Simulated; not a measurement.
# What Hg → Cd does to HgTe

Base system: HgTe in the zinc blende structure (space group F-43m, No. 216; a = 6.573 Å).

One thing is altered: Cd takes the place of Hg on all its sites, then cell and atoms are relaxed.

Computed with r2SCAN, PAW, 500 eV (scalar-relativistic without spin-orbit coupling). k-mesh 9×9×9 (Γ-centred); smearing 0.05 eV (Fermi–Dirac), for the changed cell.

The volume per atom falls by 0.25 Å³ (35.49 Å³ → 35.24 Å³) and the lattice parameter a falls by 1.6 pm, from 657.3 pm to 655.7 pm. The space group is still F-43m (No. 216) and the shortest interatomic distance decreases by 0.7 pm (284.6 pm → 283.9 pm). The band gap goes from zero to 1.17 eV and the electron mass amounts to 0.090 mₑ (at Γ).

Cost of the whole job for the changed cell (relaxation, final SCF and bands): around 50 core-seconds (rough).

With Hg and Te present, leaving out spin-orbit coupling can change the band edges. Effective masses come from finite differences of ±0.01 Å⁻¹. Stability against distortions was not tested. All final runs are without spin polarisation. The zero gap of HgTe is a property of the material: it is a semimetal with an inverted band order, whose highest filled and lowest empty levels touch at Γ by symmetry.
